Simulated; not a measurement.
**PtS: pressure series**

Take PtS (space group P4_2/mmc, No. 131; a = 3.475 Å, c = 6.067 Å) as the base.

Cell and atoms are relaxed at each pressure.

All numbers come from PBEsol, no SOC.

```json
[
 {"P (GPa)": "-2.00", "V (Å³/atom)": "18.591"},
 {"P (GPa)": "-1.00", "V (Å³/atom)": "18.451"},
 {"P (GPa)": "0.90", "V (Å³/atom)": "18.199"},
 {"P (GPa)": "2.10", "V (Å³/atom)": "18.048"},
 {"P (GPa)": "4.50", "V (Å³/atom)": "17.763"},
 {"P (GPa)": "9.00", "V (Å³/atom)": "17.279"},
 {"P (GPa)": "15.00", "V (Å³/atom)": "16.710"},
 {"P (GPa)": "22.50", "V (Å³/atom)": "16.081"}
]
```

Question: Fit a third-order Birch–Murnaghan equation of state.

Answer: Least squares on P(V) = (3B₀/2)[(V₀/V)^(7/3) − (V₀/V)^(5/3)]·[1 + (3/4)(B₀′ − 4)((V₀/V)^(2/3) − 1)] gives V₀ = 18.32 Å³/atom, B₀ = 140 GPa and B₀′ = 3.3.

Load acts through the strain it causes; cell and atoms are relaxed under it. No phonon test of stability was made. No other phases were tried under pressure.
